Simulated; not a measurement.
Surface energy of faces of diamond in PBE and in RPBE, in the program (plane waves, PAW). Symmetric slabs relaxed with PBE from ideal cuts in 1x1 cells (the lowest computed cut and spin start of each face; real faces may reconstruct in larger cells); RPBE values are single points on them, with the bulk at the same level. No spin-orbit coupling, no U.

```json
[
 {"face": "(100)", "PBE (J/m²)": "8.46", "RPBE (J/m²)": "8.12"},
 {"face": "(110)", "PBE (J/m²)": "5.16", "RPBE (J/m²)": "4.94"},
 {"face": "(111)", "PBE (J/m²)": "5.67", "RPBE (J/m²)": "?"},
 {"face": "(210)", "PBE (J/m²)": "5.70", "RPBE (J/m²)": "5.38"},
 {"face": "(211)", "PBE (J/m²)": "5.98", "RPBE (J/m²)": "5.71"},
 {"face": "(221) (4 C–C bonds broke)", "PBE (J/m²)": "4.66", "RPBE (J/m²)": "4.27"},
 {"face": "(310)", "PBE (J/m²)": "6.89", "RPBE (J/m²)": "6.54"},
 {"face": "(311)", "PBE (J/m²)": "6.78", "RPBE (J/m²)": "6.40"},
 {"face": "(320)", "PBE (J/m²)": "5.58", "RPBE (J/m²)": "5.29"}
]
```

**Question.** Fit a straight line y = a·x + b by least squares to the 8 complete rows (x: PBE (J/m²); y: RPBE (J/m²)).

**Answer.** the means are x̄ = 6.1513 and ȳ = 5.8312; Σ(x − x̄)² = 10.037 and Σ(x − x̄)(y − ȳ) = 9.9106, so a = 0.987 and b = ȳ − a·x̄ = -0.242. The largest residual is 0.089.

**Question.** What does the line predict for the withheld row, (111), and what did the calculation give?

**Answer.** the line gives 5.36; the calculation gave 5.40, a miss of 0.04, of the size of the fitted rows' scatter and rounding.

The program is an electronic-structure code.
